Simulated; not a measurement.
Start from LiH in the rock salt structure (space group Fm-3m, No. 225; a = 4.0071 Å). Axes: x, y, z lie along the cube axes.

Calculations: DFT with PBE, PAW potentials and a 420 eV plane-wave cutoff, scalar-relativistic without spin-orbit coupling.

One thing is altered: uniaxial strain ε_yy = −0.84 %, all other strain components held at zero; the atoms relax in the strained cell.

Task: Predict the stress tensor and what it implies for the stiffness.

Result: Stress of the strained cell less that of the base (GPa, compression positive):
```
   0.11    0.00    0.00
   0.00    0.72    0.00
   0.00    0.00    0.11
```

Then −Δσ_ii/ε with ε = -0.0084 gives relaxed-ion elastic constants: C22 ≈ 86 GPa.

Whether these cells are dynamically stable was not tested.
